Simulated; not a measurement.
# Ti_S (monolayer 1H WS2 host)

Method: PBE, PAW (plane waves to 420 eV). A 4×4×1 supercell of 48 sites was used; the energies come from a 3×3×1 Γ-centred sampling of its zone. Site at the start: the S site. A cell of this size leaves errors of a few tenths of an eV.  Spin–orbit coupling is left out, which matters for these heavy elements, and no Hubbard U is applied to the open shells. Each state is the lowest found from its start.

Formation energies E_f are those of the neutral cell. Chemical conditions: S-rich (Δμ(S) = 0.00 eV, Δμ(Ti) = -3.97 eV, bounded by TiS3 (P2_1/m); only phases computed here count, gases as isolated molecules at 0 K); W-rich (Δμ(S) = -1.26 eV, Δμ(Ti) = -1.73 eV, bounded by TiS (P-6m2); only phases computed here count, gases as isolated molecules at 0 K). Reference phases: S: S8 molecule in a box, Ti: hcp Ti.

| charge | moment (μB) | point group | largest move off a lattice site (Å) | E_f, S-rich (eV) | E_f, W-rich (eV) | above the lowest spin state (eV) |
|---|---|---|---|---|---|---|
| 0 | 0.0 | C3v | 0.20 | 7.12 | 3.63 | 0.00 |
| 0 | not spin-polarised | C3v | 0.20 | 7.12 | 3.63 | 0.00 |

Point groups are those of the whole cell at tolerances of 0.03 and 0.1 Å ("near" where only the looser one holds); none is given for unsettled states.

Starting moments that weren't kept: charge 0 began with 2 μB and ended with 0.0.

All states together cost roughly 2.5 core-hours.
